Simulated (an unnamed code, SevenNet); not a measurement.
# Equilibrium volume per atom of TeO₂ (Pbca, No. 61): levels of theory against measurement

Reference value: 15.36 Å³/atom (measured, temperature not stated, not corrected to a static lattice, from a published cell, temperature and pressure not stated; literature value).

### Question
Put these levels in order of the equilibrium volume per atom that they give for TeO₂ (Pbca, No. 61), smallest first: LDA (unnamed code), PBE (unnamed code), SevenNet-l3i5 (SevenNet), r²SCAN (unnamed code).

### Answer
LDA (14.30 Å³/atom), r²SCAN (15.93 Å³/atom), SevenNet-l3i5 (16.44 Å³/atom), PBE (16.76 Å³/atom)

Differences against the reference: SevenNet-l3i5 +7.0 %, LDA -6.9 %, PBE +9.1 %, r²SCAN +3.7 %.

The reference has no zero-point or thermal correction, while the calculations are for a static lattice, so the differences are not the levels' errors alone. A static lattice is as a rule a little smaller than the measured one.  Cutoffs differ between the levels. The unnamed code's density-functional and Hartree–Fock values are scalar-relativistic unless marked +SOC, with PAW data made under PBE.

Machine-learned potentials (SevenNet-l3i5) are trained on DFT data, which may include these solids.

Differences are worked out from the printed values.
